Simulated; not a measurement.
## GaP, response to strain

Take GaP in the zinc blende structure (space group F-43m, No. 216; a = 5.506 Å) as the base.

Strains are applied to the cell and any free atomic positions relax.

Method: PBE, PAW, 420 eV (scalar-relativistic without spin-orbit coupling).

Computed cases, in order: isotropic strain −3.00 %; isotropic strain −2.50 %; isotropic strain −2.00 %; isotropic strain −1.50 %; isotropic strain −1.00 %; isotropic strain −0.50 %; the unstrained base; isotropic strain +0.50 %; isotropic strain +1.00 %; isotropic strain +1.50 %; isotropic strain +2.00 %; isotropic strain +2.50 %; isotropic strain +3.00 %.

**Question.** Between which two neighbouring cases does the gap turn between direct and indirect?

**Answer.** Between isotropic strain −0.50 % (1.62 eV, indirect, Γ → Γ–X (87 % along)) and the unstrained base (1.58 eV, direct at Γ). The whole series: isotropic strain −3.00 %: 1.48 eV, indirect, Γ → Γ–X (87 % along); isotropic strain −2.50 %: 1.51 eV, indirect, Γ → Γ–X (87 % along); isotropic strain −2.00 %: 1.54 eV, indirect, Γ → Γ–X (87 % along); isotropic strain −1.50 %: 1.57 eV, indirect, Γ → Γ–X (87 % along); isotropic strain −1.00 %: 1.59 eV, indirect, Γ → Γ–X (87 % along); isotropic strain −0.50 %: 1.62 eV, indirect, Γ → Γ–X (87 % along); the unstrained base: 1.58 eV, direct at Γ; isotropic strain +0.50 %: 1.46 eV, direct at Γ; isotropic strain +1.00 %: 1.34 eV, direct at Γ; isotropic strain +1.50 %: 1.22 eV, direct at Γ; isotropic strain +2.00 %: 1.10 eV, direct at Γ; isotropic strain +2.50 %: 0.99 eV, direct at Γ; isotropic strain +3.00 %: 0.87 eV, direct at Γ.

No phonon test of stability was made. The real GaP has an indirect gap at ambient pressure; the direct gap of the unstrained base comes from PBE's too long lattice constant. At isotropic strain −1.00 %, close to the measured lattice constant, PBE gives an indirect gap too.
